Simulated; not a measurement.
Some atoms of an NVE trajectory of MoS2 (2H layers), cell Mo32S64, started from the crystal [in the run: it stayed crystalline; mean temperature 1111 K (target 1120 K); density 4.98 g/cm³; mean pressure 0.6 GPa against a target of 0]; time step 2.0 fs, velocity Verlet. The numbers are results of PBE + D3(BJ) (plane waves, PAW), not measurements. On the run's last frame a denser k-mesh moved the forces by 0.032 eV/Å rms, the static pressure by -0.39 GPa and the free energy by -16 meV/atom, which is about how far such values are converged.

```
atom  mass (u)                 x y z (Å)                      v (Å/fs)                F (eV/Å)
----  --------  ------------------------  ----------------------------  ----------------------
S19     32.060  1.66460 10.30358 7.45619  -0.004426 -0.003409 0.006466  -0.5890 -2.0865 1.1167
S43     32.060  4.62334 10.16732 7.52755    0.002031 0.008851 0.000545   1.1894 -0.4580 1.4397
Mo84    95.950  11.21724 4.79462 2.95301   -0.002068 0.001812 0.001353   -3.7916 0.6910 0.8988
Mo94    95.950   9.34233 7.59448 3.19046    0.001098 0.003575 0.000148  0.6554 -1.6179 -0.9096
```

**Question.** Give their positions one step later.

**Answer.** x' = x + vΔt + FΔt²/(2m), with 1 eV/(Å·u) = 0.0096485 Å/fs².
| atom | x' y' z' (Å) |
|---|---|
| S19 | 1.65539 10.29551 7.46979 |
| S43 | 4.62812 10.18475 7.52951 |
| Mo84 | 11.21234 4.79838 2.95590 |
| Mo94 | 9.34466 7.60130 3.19058 |
